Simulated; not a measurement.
Be3N2 (R3m, No. 160, 5 atoms in the cell; start mp-1070456; a measured phase of this formula has another space group) was calculated with dielectric-dependent PBEsol hybrid (PAW).

Numerical settings: plane-wave cutoff 460 eV, 10×10×10 k mesh, Fermi–Dirac smearing 0.01 eV, exact-exchange fraction 0.208 as found, scalar-relativistic PAW data made under PBE.

The cell is the one relaxed with PBEsol. Conventional cell: a = 2.8351 Å, b = 2.8351 Å, c = 14.5583 Å, α = 90.00°, β = 90.00°, γ = 120.00°.

```yaml
crystal:
  lattice:
    - [1.41757, 0.81843, 4.85276]
    - [-1.41757, 0.81843, 4.85276]
    - [0.00000, -1.63687, 4.85276]
  atoms:
    - { symbol: Be, position: [0.14107, 0.14107, 0.14107] }
    - { symbol: Be, position: [0.68236, 0.68236, 0.68236] }
    - { symbol: Be, position: [0.91111, 0.91111, 0.91111] }
    - { symbol: N, position: [0.79582, 0.79582, 0.79582] }
    - { symbol: N, position: [0.29155, 0.29155, 0.29155] }
```

Question: List the 10 lowest band energies at Γ above −25 eV (eV, relative to the valence band maximum), grouping those that round alike.

Answer: At Γ: -17.81, -15.46, -8.20, -1.24 (×2), -0.43, 0.00 (×2), 7.92, 9.77.

Note: the run warned that its exchange threshold was loose for the stress; cell and atoms aren't relaxed at this level (largest force component 0.03 eV/Å, pressure -3.3 GPa).

A start named mp-… is a Materials Project structure, which need not be a measured phase.

The program is a quantum-chemistry and plane-wave code.
